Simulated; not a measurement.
A computed series for ZrC: response to strain

Take ZrC in the rock salt structure (space group Fm-3m, No. 225; relaxed with 0.1 eV smearing) as the base.

```yaml
crystal:
  lattice:
    - [0.00000, 2.35441, 2.35441]
    - [2.35441, 0.00000, 2.35441]
    - [2.35441, 2.35441, 0.00000]
  atoms:
    - { symbol: Zr, position: [0.00000, 0.00000, 0.00000] }
    - { symbol: C, position: [0.50000, 0.50000, 0.50000] }
```

Cartesian axes are those of the cell as printed.

Strains are applied to the cell and any free atomic positions relax; under biaxial strain the out-of-plane vector relaxes too.

Method: PBE, PAW, 420 eV (no spin-orbit coupling).

Candidates:
(a) biaxial strain +0.50 %, plane normal [001], relaxed out of plane
(b) biaxial strain +1.00 %, plane normal [001], relaxed out of plane
(c) biaxial strain −1.00 %, plane normal [001], relaxed out of plane
(d) biaxial strain +1.50 %, plane normal [001], relaxed out of plane
(e) biaxial strain −2.00 %, plane normal [001], relaxed out of plane

Problem. Order them by out-of-plane strain, lowest first.

Solution. (d) biaxial strain +1.50 %, plane normal [001], relaxed out of plane (-0.66 %), (b) biaxial strain +1.00 %, plane normal [001], relaxed out of plane (-0.44 %), (a) biaxial strain +0.50 %, plane normal [001], relaxed out of plane (-0.22 %), (c) biaxial strain −1.00 %, plane normal [001], relaxed out of plane (+0.46 %), (e) biaxial strain −2.00 %, plane normal [001], relaxed out of plane (+0.93 %)

Whether these cells are dynamically stable was not tested. All final runs are without spin polarisation.
